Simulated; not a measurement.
## Thickness series in hypothetical diamond V

The reference is V in the diamond structure (space group Fd-3m, No. 227; a = 5.362 Å; ferromagnetic; a hypothetical phase, not in the database extracts checked). Axes: x, y, z lie along the cube axes.

Free-standing slabs (2 atom(s) a layer) normal to [110] with 15 Å of vacuum; in-plane cell held at bulk, atoms relaxed.

Computed with PBEsol, PAW, 420 eV (without spin-orbit coupling).

**Question.** Only one of these ends up magnetic. Which?
A) 1 layer
B) 3 layers
C) 5 layers
D) 4 layers
E) 2 layers

**Answer.** A, 1 layer. Computed: 1 layer: ferromagnetic; 4 layers: non-magnetic; 5 layers: non-magnetic; 3 layers: non-magnetic; 2 layers: non-magnetic

Other magnetic orders, which the real material may have, were not ruled out. In the slabs of 2 to 5 layers, the atoms moved far from their diamond sites on relaxation, and those of 3 and 5 layers collapsed to much thinner, denser films. The loss of magnetism therefore goes with a change of structure, not with thickness alone. Stability against further distortions was not tested. Starting moments died away, wholly or in part, for 4 layers, 5 layers, 3 layers and 2 layers; another magnetic solution may exist.
